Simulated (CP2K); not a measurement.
CP2K on CaMn₃O₄ (P4/mmm, 8 atoms in the cell)

No slip was planted in this input, yet its SCF did not converge at the first settings. Method: DFT LDA (Pade form), GPW, DZVP-MOLOPT-SR-GTH basis, GTH-PADE potentials (GTH_POTENTIALS).

Input as run:

```
&GLOBAL
  PROJECT run
  RUN_TYPE ENERGY_FORCE
  PRINT_LEVEL LOW
&END GLOBAL
&FORCE_EVAL
  METHOD Quickstep
  STRESS_TENSOR ANALYTICAL
  &DFT
    BASIS_SET_FILE_NAME BASIS_MOLOPT
    POTENTIAL_FILE_NAME GTH_POTENTIALS
    UKS T
    MULTIPLICITY 14
    &QS
      METHOD GPW
      EPS_DEFAULT 1E-11
    &END QS
    &MGRID
      CUTOFF 600
      REL_CUTOFF 50
      NGRIDS 5
    &END MGRID
    &SCF
      SCF_GUESS ATOMIC
      EPS_SCF 1E-6
      MAX_SCF 100
      ADDED_MOS 17 17
      &DIAGONALIZATION
        ALGORITHM STANDARD
      &END DIAGONALIZATION
      &MIXING
        METHOD BROYDEN_MIXING
        ALPHA 0.2
        NBUFFER 8
        BETA 1
      &END MIXING
      &SMEAR ON
        METHOD GAUSSIAN
        SIGMA [eV] 0.05
      &END SMEAR
    &END SCF
    &KPOINTS
      SCHEME MONKHORST-PACK 4 4 2
      GAMMA_CENTERED T
    &END KPOINTS
    &XC
      &XC_FUNCTIONAL PADE
      &END XC_FUNCTIONAL
    &END XC
    &PRINT
      &MO
        EIGENVALUES T
        OCCUPATION_NUMBERS T
        NDIGITS 8
        FILENAME mo
        &EACH
          QS_SCF 0
        &END EACH
        ADD_LAST NUMERIC
      &END MO
      &MULLIKEN ON
      &END MULLIKEN
    &END PRINT
  &END DFT
  &SUBSYS
    &CELL
      A 3.27464000 0.00000000 0.00000000
      B 0.00000000 3.27464000 0.00000000
      C 0.00000000 0.00000000 9.10210000
      PERIODIC XYZ
    &END CELL
    &COORD
      SCALED
      Ca       0.00000000     0.00000000     0.00000000
      Mn       0.50000000     0.50000000     0.74226000
      Mn       0.50000000     0.50000000     0.25774000
      Mn       0.00000000     0.00000000     0.50000000
      O        0.00000000     0.00000000     0.25982000
      O        0.00000000     0.00000000     0.74018000
      O        0.50000000     0.50000000     0.00000000
      O        0.50000000     0.50000000     0.50000000
    &END COORD
    &KIND Ca
      BASIS_SET DZVP-MOLOPT-SR-GTH-q10
      POTENTIAL GTH-PADE-q10
    &END KIND
    &KIND Mn
      BASIS_SET DZVP-MOLOPT-SR-GTH-q15
      POTENTIAL GTH-PADE-q15
      MAGNETIZATION 4
    &END KIND
    &KIND O
      BASIS_SET DZVP-MOLOPT-SR-GTH-q6
      POTENTIAL GTH-PADE-q6
    &END KIND
  &END SUBSYS
  &PRINT
    &FORCES ON
    &END FORCES
    &STRESS_TENSOR ON
    &END STRESS_TENSOR
  &END PRINT
&END FORCE_EVAL
```

Output (repeated stretches shortened):

```
 SCF WAVEFUNCTION OPTIMIZATION

  Step     Update method      Time    Convergence         Total energy    Change
     1 NoMix/Diag. 0.20E+00      -     1.03553660      -413.4380996644 -4.13E+02
     2 Broy./Diag. 0.20E+00      -     0.07419504      -408.4406868235  5.00E+00
     3 Broy./Diag. 0.20E+00      -     0.09007962      -410.7527184460 -2.31E+00
     4 Broy./Diag. 0.20E+00      -     0.01063528      -412.5933253677 -1.84E+00
     5 Broy./Diag. 0.20E+00      -     0.03610706      -413.1170309502 -5.24E-01
     6 Broy./Diag. 0.20E+00      -     0.00878286      -413.7692206480 -6.52E-01
   [... 90 lines left out ...]
    97 Broy./Diag. 0.20E+00      -     0.00005251      -413.1653808022  5.53E-06
    98 Broy./Diag. 0.20E+00      -     0.00001301      -413.1653759839  4.82E-06
    99 Broy./Diag. 0.20E+00      -     0.00000553      -413.1653742725  1.71E-06
   100 Broy./Diag. 0.20E+00      -     0.00004817      -413.1653740529  2.20E-07
  Leaving inner SCF loop after reaching   100 steps.

  Overlap energy of the core charge distribution:               0.00000000000000
  Self energy of the core charge distribution:               -758.06191757431270
  Core Hamiltonian energy:                                    208.76524152064761
  Hartree energy:                                             189.59078367080451
   [... lines left out ...]
  Fermi energy:                                                 0.32746971205908
  Total energy:                                              -413.16537405293707
   [... lines left out ...]

 *******************************************************************************
 *   ___                                                                       *
 *  /   \                                                                      *
 * [ABORT]                                                                     *
 *  \___/     SCF run NOT converged. To continue the calculation regardless,   *
 *    |             please set the keyword IGNORE_CONVERGENCE_FAILURE.         *
 *  O/|                                                                        *
 * /| |                                                                        *
 * / \                                                            qs_scf.F:702 *
 *******************************************************************************

 ===== Routine Calling Stack =====

            4 scf_env_do_scf
            3 qs_energies
            2 qs_forces
            1 CP2K
Abort(1) on node 0 (rank 0 in comm 0): application called MPI_Abort(MPI_COMM_WORLD, 1) - process 0
```

Which changes of the SCF settings fix it?

This is not unique. Of the changes tried, two converged, each on its own: (1) MIXING/METHOD: BROYDEN_MIXING → DIRECT_P_MIXING; MIXING/NBUFFER: 8 → default; MIXING/BETA: 1 1/bohr → default, or (2) SMEAR/METHOD: GAUSSIAN → FERMI_DIRAC; SIGMA: 0.05 eV → default; ELECTRONIC_TEMPERATURE: default → 2320.9 K.

```csv
change,ending,iterations,free energy with smearing entropy (eV/atom),net moment (μB/atom)
CHOLESKY: default → OFF,not converged,100,–,–
EPS_DEFAULT: 1e-11 → 1e-14,not converged,100,–,–
MIXING/METHOD: BROYDEN_MIXING → DIRECT_P_MIXING; MIXING/NBUFFER: 8 → default; MIXING/BETA: 1 1/bohr → default,converged,42,-1405.3503,1.84
SMEAR/METHOD: GAUSSIAN → FERMI_DIRAC; SIGMA: 0.05 eV → default; ELECTRONIC_TEMPERATURE: default → 2320.9 K,converged,27,-1405.3621,1.83
```

The starting cell comes from a database of computed structures (which also holds hypothetical and non-ambient phases and stackings), without a prior relaxation at this level.
